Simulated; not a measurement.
```
CELL_PARAMETERS angstrom
      0.01772     3.10889     3.10889
      3.10889     0.01772     3.10889
      3.12661     3.12661     0.00000
ATOMIC_POSITIONS crystal
  Pb 0.00000 0.00000 0.00000
  Se 0.50000 0.50000 0.50000
```

No spin polarisation.

Method: plane-wave PAW DFT at the PBE level (unnamed code 420 eV), spin-orbit coupling left out. Settings: 9×9×9 k-points, 0.05 eV Fermi–Dirac smearing.

Q: What gap character does the calculation give?

A: Indirect, S → R.

Q: Predict the smallest direct gap.

A: 0.43 eV.

Q: Estimate the stress (xx, yy, zz, yz, xz, xy; compression positive).

A: (-0.01, -0.01, -0.01, 0.00, 0.00, -0.20) GPa.

With Pb present, leaving out spin-orbit coupling can change the band edges. The cells carry an imposed strain or load. No phonon test of stability was made. The cell was made from PbSe in the rock salt structure (space group Fm-3m, No. 225) by this change: tensor shear ε_xy = +0.57 %.
